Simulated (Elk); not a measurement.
**Short convergence ladders for Ge (R-3m, 2 atoms in the cell)**

```
Ge
1.0
    0.00000     2.84314     2.84314
    2.84314     0.00000     2.84314
    2.84314     2.84314     0.00000
Ge
2
Direct
  0.00508   0.00508   0.00508
  0.25000   0.25000   0.25000
```

Base method: Elk 10.2.4 with PBE, all-electron FP-LAPW, Elk's shipped species files, default APW+lo basis.

Base settings: xctype = 20; rgkmax = 7; stype = 3; swidth = 0.000367493 Ha; ngridk = 5 5 5; rmtscf = 0.89.

Core times come from one kind of shared machine, to one figure; runs under 30 s give none.

**The k-point mesh at a smearing width of 0.02 eV**

In this ladder: swidth = 0.000734986 Ha.

Only quantities that move along the ladder and can be compared are tabulated.

```csv
ngridk,free energy less the last step's (meV/atom),core time / last (rough)
4 4 4,126.33,–
5 5 5,50.39,–
6 6 6,24.78,–
9 9 9,3.37,0.1
11 11 11,0.45,0.2
13 13 13,0.12,0.3
16 16 16,0.00,0.5
20 20 20,0.00,1
```

Coarsest ngridk that holds the free energy within 1 meV/atom of the last step, with all finer ones: 11 11 11, at about 0.2 of the last step's time; the step before is off by 3.4 meV/atom.

**The width of Fermi-Dirac smearing**

In this ladder: ngridk = 8 8 8.

Narrow widths need finer meshes than wide ones, so the last steps can hold mesh noise.

Only quantities that move along the ladder and can be compared are tabulated; pressure and forces are left out, as mesh noise rules them at narrow widths.

```csv
swidth,free energy less the last step's (meV/atom),energy extrapolated to zero width less the last step's (meV/atom)
0.0367493 Ha,-473.04,151.26
0.0183747 Ha,-65.26,31.34
0.0110248 Ha,-13.94,5.52
0.00734986 Ha,-4.12,1.04
0.00367493 Ha,0.00,0.00
```

Widest swidth that holds the energy extrapolated to zero width within 2 meV/atom: not settled: the last two steps still differ by 1.0 meV/atom, over half the tolerance, so the ladder does not show it.

Widest swidth that holds the free energy within 5 meV/atom: not settled: the last two steps still differ by 4.1 meV/atom, over half the tolerance, so the ladder does not show it.

**The SCF threshold**

Moved along: epsengy.

The mesh stays at the base's, so the ladder's end is converged at best in this setting alone.

Only quantities that move along the ladder and can be compared are tabulated.

| epspot | free energy less the last step's (meV/atom) |
|---|---|
| 3.7e-05 Ha | 0.84 |
| 3.7e-06 Ha | 0.01 |
| 3.7e-07 Ha | 0.00 |
| 3.7e-08 Ha | 0.00 |
| 3.7e-09 Ha | 0.00 |

Coarsest epspot that holds the free energy within 0.5 meV/atom of the last step, with all finer ones: 3.7e-06 Ha; the step before is off by 0.84 meV/atom.

On the base run: the starting cell has typed, rounded lattice constants, without a prior relaxation at this level. Its lattice was rescaled by up to half a per cent. One atom was moved a little off its site on purpose. Values depend on the basis (sphere radii, cutoffs, local orbitals), which need not be converged.

Left out of this page: 2 runs of the series outside the window shown, repeating another row's setting, or not comparable; 5 runs of the series failed or unconverged.
